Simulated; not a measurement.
Step by step: reaction energy

This concerns the reaction energy. Reaction: Nb (bcc) + 1/2 N2 (gas) → NbN (rock salt). Negative: the products are lower in energy.

NbN (rock salt, Fm-3m), 64 atoms in the cell, a perfect crystal, 2 × 2 × 2 conventional cells; metallic (partly filled levels) with PBE; spin state with PBE: run without spin. Conventional cell: a = b = c = 4.4215 Å, α = β = γ = 90.00°.

The program with PAW potentials; structures come from PBE relaxations, nuclei static, no net charge. The program runs with its PAW set soft_1. Other levels take these structures. The lattices are those relaxed with PBE, so at other levels the solids can be strained. A dispersion term (D3(BJ), or D4 for r2SCAN) was computed beside these levels and is taken off wherever the name lacks it. The d electrons get no Hubbard U.

Total energies of the cells in eV, at zero smearing width. They compare only within one column; the weights balance every element.

| cell | atoms | weight | r2SCAN |
|---|---|---|---|
| NbN (rock salt) | 64 | +1 | -158420.67978 |
| Nb (bcc) | 1 | −32 | -4563.65637 |
| N2 (gas) | 2 | −16 | -769.62317 |

r2SCAN: (-158420.67978) − 32 × (-4563.65637) − 16 × (-769.62317) = -69.705 eV; dividing by 32 gives -2.18 eV.

What follows from the r2SCAN value: Per mole of the reaction as written, -2.178 eV × 96.485 = -210.1 kJ.
